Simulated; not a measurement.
Substrate model: C(111) 1x1 surface, 12 top atoms, 3 bilayers, bottom bilayer H-capped and fixed, every top atom capped by H; cell 7.5 x 8.7 Å; about 5 Å thick over the host's atoms, 36 atoms held. The numbers are results of PBE-D3(BJ) (plane waves to 420 eV, PAW), not measurements. Sampling: 2x1x1 k points. Some slab states were started with spin and the others were run without it. Results hold for this slab, coverage and mesh. Energies are static: no zero-point or thermal part. Each state was relaxed from one prepared geometry.

One O a cell is brought to C(111):H. Relaxed result near the molecule:

```
atom    x (Å)  y (Å)  z (Å)
-----  ------  -----  -----
H(15)   1.258  2.177  7.822
C(16)  -0.009  4.367  6.609
C(18)   1.258  5.071  6.353
H(30)   0.499  4.335  8.700
H(31)   1.258  6.599  7.851
C(48)   2.524  4.368  6.609
H(62)   2.022  4.339  8.692
O(d0)   1.264  4.251  9.315
```

**Question.** What is the energy change on arrival against the free O and the slab before, and how much of it is dispersion?

**Answer.** -1.45 eV (negative: energy released); the D3 term gives -0.08 eV of it, the free O being spin-polarised. New bonds: H(30)-O(d0) 0.98 Å, H(62)-O(d0) 0.99 Å. The O does not bond to carbon: it has pulled the H atoms off C(16) and C(48) and formed a water molecule above the two bare carbons, so the value is the energy of this double H abstraction, not a binding energy of an O adatom.
